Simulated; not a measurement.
CsCl-type NiAl, treated with PBE (plane waves, PAW).

Numerical settings: plane-wave cutoff 520 eV, 22×22×22 k mesh, Fermi–Dirac smearing of width 0.07 eV (set automatically), no spin polarisation, scalar-relativistic PAW data made under PBE.

Computed at the level's own relaxed cell.

Elastic tensor (GPa, Voigt notation, ions relaxed):

```
  205.5   136.3   136.3     0.0     0.0     0.0
  136.3   205.5   136.3     0.0     0.0     0.0
  136.3   136.3   205.5     0.0     0.0     0.0
    0.0     0.0     0.0   118.0     0.0     0.0
    0.0     0.0     0.0     0.0   118.0     0.0
    0.0     0.0     0.0     0.0     0.0   118.0
```

Worked from these constants: the tetragonal shear constant is C′ = (C11 − C12)/2 = 34.6 GPa against C44 = 118.0 GPa, so the tetragonal shear is the softer. The Zener ratio C44/C′ is 3.41 (1 for an isotropic solid), and the Cauchy pressure C12 − C44 is 18.3 GPa. With C11 + 2C12 = 478.1 GPa all three Born conditions hold; they don't test modes at the zone boundary.

Static lattice: no zero-point or thermal effects.
